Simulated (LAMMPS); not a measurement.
SiC (zinc blende) at 2180 K and zero pressure, started from the crystal, with several potentials, in cells of their own sizes.

Models:
- MEAM SiC.meam: classical MD, pair style meam, file SiC.meam (LAMMPS)
- SiC.edip: classical MD, pair style edip/multi, file SiC.edip (LAMMPS)
- SiC.gw: classical MD, pair style gw, file SiC.gw (LAMMPS)
- SiC.vashishta: classical MD, pair style vashishta, file SiC.vashishta (LAMMPS); P. Vashishta, R. K. Kalia, A. Nakano, and J. P. Rino. J. Appl. Phys. 101, 103515 (2007).
- SiCGe.tersoff-Si(D)-C: classical MD, pair style tersoff, file SiCGe.tersoff (SiCGe.tersoff-Si(D)-C) (LAMMPS); Tersoff, Phys Rev B, 39, 5566 (1989)
- SiC_1994.tersoff: classical MD, pair style tersoff, file SiC_1994.tersoff (LAMMPS); Tersoff, Phys Rev B, 49, 16349 (1994)
- SiC_Erhart-Albe.tersoff: classical MD, pair style tersoff, file SiC_Erhart-Albe.tersoff (LAMMPS); Erhart and Albe, Phys Rev B, 71, 035211 (2005)

```json
[
 {"potential": "SiC.edip", "state": "crystal; no diffusion seen in 30 ps", "volume": "10.8904 ± 0.0008 Å³/atom", "first peak of g(r), C-Si": "1.91 Å, height 7.5", "coordination number of C by Si": "4.00 (counted to 2.74 Å)", "mean phonon frequency": "18.6 THz", "rough cost (ms per atom and simulated ps)": "1 to 3"},
 {"potential": "MEAM SiC.meam", "state": "crystal; no diffusion seen in 21 ps", "volume": "11.146 ± 0.001 Å³/atom", "first peak of g(r), C-Si": "1.93 Å, height 10.2", "coordination number of C by Si": "4.00 (counted to 2.70 Å)", "mean phonon frequency": "24.6 THz", "rough cost (ms per atom and simulated ps)": "10 to 30"},
 {"potential": "SiC.gw", "state": "crystal; no diffusion seen in 30 ps", "volume": "10.511 ± 0.002 Å³/atom", "first peak of g(r), C-Si": "1.89 Å, height 7.2", "coordination number of C by Si": "4.00 (counted to 2.50 Å)", "mean phonon frequency": "16.8 THz", "rough cost (ms per atom and simulated ps)": "3 to 10"},
 {"potential": "SiCGe.tersoff-Si(D)-C", "state": "crystal; no diffusion seen in 30 ps", "volume": "11.0263 ± 0.0008 Å³/atom", "first peak of g(r), C-Si": "1.91 Å, height 7.8", "coordination number of C by Si": "4.00 (counted to 2.86 Å)", "mean phonon frequency": "21.4 THz", "rough cost (ms per atom and simulated ps)": "3 to 10"},
 {"potential": "SiC_1994.tersoff", "state": "crystal; no diffusion seen in 30 ps", "volume": "10.8479 ± 0.0010 Å³/atom", "first peak of g(r), C-Si": "1.90 Å, height 8.4", "coordination number of C by Si": "4.00 (counted to 2.70 Å)", "mean phonon frequency": "23.0 THz", "rough cost (ms per atom and simulated ps)": "3 to 10"},
 {"potential": "SiC_Erhart-Albe.tersoff", "state": "crystal; no diffusion seen in 30 ps", "volume": "11.060 ± 0.001 Å³/atom", "first peak of g(r), C-Si": "1.91 Å, height 7.7", "coordination number of C by Si": "4.00 (counted to 2.78 Å)", "mean phonon frequency": "20.5 THz", "rough cost (ms per atom and simulated ps)": "3 to 10"},
 {"potential": "SiC.vashishta", "state": "crystal; no diffusion seen in 30 ps", "volume": "11.120 ± 0.002 Å³/atom", "first peak of g(r), C-Si": "1.89 Å, height 6.7", "coordination number of C by Si": "4.00 (counted to 2.82 Å)", "mean phonon frequency": "16.8 THz", "rough cost (ms per atom and simulated ps)": "10 to 30"}
]
```

Costs are rough: whole-run CPU time with set-up and analysis, from shared machines, in bands a factor of about three wide.

Caution (all rows): a run this short can hold a crystal over, or a liquid under, the potential's own melting point, which these runs don't give.

States go by the mean squared displacement: a species diffuses where it passes 1.5 Å², still rises and gives D over 1e-6 cm²/s; a crystal has left its structure where atoms lie 0.35 Å off their sites on average or a cubic box changes its shape by 3 %, or the axial ratios of another lie 8 % off the starting cell's, which the potential's own relaxation can also do.

Uncertainties are statistical and leave out the potential's own error.
